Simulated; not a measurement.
## WSe2, pressure series

Start from WSe2 (space group P6_3/mmc, No. 194; a = 3.279 Å, c = 12.786 Å; layered, stacked along the Cartesian z axis).

Cell and atoms are relaxed at each pressure.

Level of theory: PBE-D3(BJ) (PAW, no spin-orbit coupling).

Notes on the quantities. enthalpy: H = E + PV relative to the base's energy.

```csv
change,enthalpy,volume per atom
base,–,19.84 Å³
pressure −2 GPa,-0.25 eV/atom,21.05 Å³
pressure −1 GPa,-0.13 eV/atom,20.31 Å³
pressure 0.3 GPa,+0.04 eV/atom,19.73 Å³
pressure 0.7 GPa,+0.09 eV/atom,[?]
pressure 1.5 GPa,+0.18 eV/atom,19.32 Å³
pressure 3 GPa,+0.36 eV/atom,18.91 Å³
pressure 5 GPa,+0.60 eV/atom,[?]
pressure 7.5 GPa,+0.88 eV/atom,18.00 Å³
pressure 10 GPa,+1.16 eV/atom,17.61 Å³
```

Problem. What belongs in the blanks?

Solution. 
- pressure 0.7 GPa, volume per atom: 19.58 Å³
- pressure 5 GPa, volume per atom: 18.47 Å³

Load acts through the strain it causes; cell and atoms are relaxed under it. Whether these cells are dynamically stable was not tested. No other phases were tried under pressure.
